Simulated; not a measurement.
# K on the 1x1 (101) surface of tetragonal HfO2 (a metastable polymorph) (cut with top plane O), one in a 1x1 cell, started at the site 'hollow Hf-Hf-O-O-O over O at depth 1.8 Å'

Host crystal: tetragonal HfO2, with a band gap (PBE, scalar-relativistic without spin-orbit coupling).

Computed with PBE (plane waves to 420 eV, PAW).

Model: 19-atom slab, 7.6 Å thick at the start under the adsorbate (thin: gaps and levels are the slab's own), 6x3x1 mesh, Fermi-Dirac 0.01 eV, dipole correction, 8 atoms held, the rest relaxed; held to the start's symmetry, so lower structures may exist; spin-polarised, no spin-orbit, no U, no dispersion correction. The starting moment vanished. At the end its nearest host atom is an O. The K atoms repeat every 3.60 Å along the cell's short side, closer than in bcc K, so the adsorption energy is that of a crowded layer, not of a lone atom. In PBE this state lies 0.08 eV over the lowest of the starts that converged ('bridge O-O (span 4.0 Å)').

```json
{
 "adsorption energy against an atom of bcc K": "25 kJ/mol",
 "change_of_the_step_from_the_bottom_to_the_top_vacuum_level_against_the_clean_slab": "-0.17 eV",
 "energy_released_by_relaxation": "0.090 eV",
 "height of the binding atom over the mean of the host atoms within 0.3 Å of the top one": "2.316 Å",
 "magnetic_moment_of_the_cell": "0.00 μB",
 "nearest_host_atoms_of_the_binding_atom": "O at 2.95 Å, O at 3.53 Å, Hf at 3.73 Å",
 "largest_move_of_a_host_atom": "0.22 Å",
 "caution": "the clean host was not checked against rearrangement in a larger or rattled cell",
 "cost": "roughly 13 core-minutes"
}
```

A negative adsorption energy means that the adsorbate is more stable on the surface than in its reference.
